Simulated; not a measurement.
BiTeBr (P3m1, No. 156, 3 atoms in the cell; start mp-33723) was calculated with PBEsol+SOC (plane waves, PAW).

Run with plane-wave cutoff 520 eV, 12×12×6 k mesh (along the axes of the cell as run), Fermi–Dirac smearing 0.01 eV, PAW data made under PBE.

Cell (relaxed with PBE-D3(BJ)):

```xyz
3
Lattice="4.2749 0.0000 0.0000 -2.1374 3.7022 0.0000 0.0000 0.0000 6.4860" Properties=species:S:1:pos:R:3 pbc="T T T"
Bi     0.0000     0.0000     0.0449
Te     0.0000     2.4681     1.7963
Br     2.1374     1.2341     4.6449
```

Problem. Give the computed band gap, smallest direct gap on the k points sampled and Γ–Γ gap.

Solution. 
- band gap = 0.18 eV
- smallest direct gap on the k points sampled = 0.20 eV
- Γ–Γ gap = 1.20 eV

Note: cell and atoms aren't relaxed at this level (largest force component 0.04 eV/Å).

The computed numbers hold no vibrational or temperature effects.

The result took roughly 6 core-minutes.

A start named mp-… is a Materials Project structure, which need not be a measured phase.
